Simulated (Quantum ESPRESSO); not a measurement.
Input and output of a self-consistent single point for MoSe2 (P6_3/mmc, 6 atoms in the cell) (Quantum ESPRESSO).

Method: vdW-DF-cx, PSlibrary PAW (PBE) pseudopotentials (plane waves; Quantum ESPRESSO 7.5).

```
MoSe2
1.0
    3.32604     0.00000     0.00000
   -1.66302     2.88043     0.00000
    0.00000     0.00000    13.89686
Mo Se
2 4
Direct
  0.00000   0.00000   0.25000
  0.00000   0.00000   0.75000
  0.33333   0.66667   0.36895
  0.66667   0.33333   0.63105
  0.66667   0.33333   0.86895
  0.33333   0.66667   0.13105
```

Reference input (self-consistent single point, DFT, LDA (PZ), plane waves, PSlibrary PAW (LDA) pseudopotentials): ecutwfc = 55 Ry; ecutrho = 330 Ry; occupations = smearing; smearing = gaussian; degauss = 0.000734986 Ry; potentials = {Mo: Mo.pz-spn-kjpaw_psl.1.0.0.UPF, Se: Se.pz-n-kjpaw_psl.1.0.0.UPF}; K_POINTS = automatic 6 6 2 0 0 0; conv_thr = 1e-10 Ry; mixing_beta = 0.4. This run's input differs from it in these lines:

```diff
@@ -20,2 +20,3 @@
   degauss = 0.000734986,
+  input_dft = 'vdw-df-cx',
 /
@@ -26,4 +27,4 @@
 ATOMIC_SPECIES
-Mo    95.9500  Mo.pz-spn-kjpaw_psl.1.0.0.UPF
-Se    78.9710  Se.pz-n-kjpaw_psl.1.0.0.UPF
+Mo    95.9500  Mo.pbe-spn-kjpaw_psl.1.0.0.UPF
+Se    78.9710  Se.pbe-n-kjpaw_psl.1.0.0.UPF
 ATOMIC_POSITIONS {angstrom}
```

Output (repeated stretches shortened):

```
     Self-consistent Calculation

     iteration #  1     ecut=    55.00 Ry     beta= 0.40

---- Real-time Memory Report at c_bands before calling an iterative solver
           349 MiB given to the printing process from OS
           106 MiB allocation reported by mallinfo(arena+hblkhd)
------------------

     Threshold (ethr) on eigenvalues was too large:
     Diagonalizing with lowered threshold

---- Real-time Memory Report at c_bands before calling an iterative solver
           398 MiB given to the printing process from OS
           130 MiB allocation reported by mallinfo(arena+hblkhd)
------------------

   [... lines left out ...]
     Non-local corr. energy    =       0.60510989 Ry
     -----------------------------------------------

     total energy              =   -1471.26707871 Ry
     estimated scf accuracy    <          9.3E-10 Ry

     iteration # 15     ecut=    55.00 Ry     beta= 0.40

---- Real-time Memory Report at c_bands before calling an iterative solver
           434 MiB given to the printing process from OS
           155 MiB allocation reported by mallinfo(arena+hblkhd)
------------------

     -----------------------------------------------
     Non-local corr. energy    =       0.60510989 Ry
     -----------------------------------------------
     End of self-consistent calculation

     the Fermi energy is     9.2521 ev

!    total energy              =   -1471.26707871 Ry
     estimated scf accuracy    <          1.2E-12 Ry
     smearing contrib. (-TS)   =      -0.00000000 Ry
     internal energy E=F+TS    =   -1471.26707871 Ry

      -> PAW hartree energy AE =     206.95799379 Ry
      -> PAW hartree energy PS =    -205.71541876 Ry
      -> PAW xc energy AE      =   -1177.52068390 Ry
      -> PAW xc energy PS      =      57.83528871 Ry
      -> total E_H with PAW    =     132.30084252 Ry
      -> total E_XC with PAW   =   -1184.39363214 Ry

     convergence has been achieved in  15 iterations

     -----------------------------------------------
     Non-local corr. energy    =       0.60510989 Ry
     -----------------------------------------------

   [... lines left out ...]
     Total force =     0.014031     Total SCF correction =     0.000003
   [... lines left out ...]
     Non-local corr. energy    =       0.60510989 Ry
     -----------------------------------------------

          total   stress  (Ry/bohr**3)                   (kbar)     P=      -17.80
  -0.00017331   0.00000000   0.00000000          -25.49        0.00        0.00
   0.00000000  -0.00017331   0.00000000            0.00      -25.49        0.00
   0.00000000   0.00000000  -0.00001640            0.00        0.00       -2.41

   JOB DONE.
```

The run converged in 15 iterations. Against the reference run the pressure goes from -5.17 to -1.78 GPa, the largest force goes from 0.287 to 0.180 eV/Å and the gap on the mesh goes from 1.117 to 1.148 eV.

The cell has Mo directly above Mo in neighbouring layers (2Ha stacking, as in NbSe2), not the 2Hc stacking of ordinary MoSe2, which has the same space group. It comes from a database of computed structures, without a prior relaxation at this level.

Cost on one core of a shared machine: roughly 3 min.
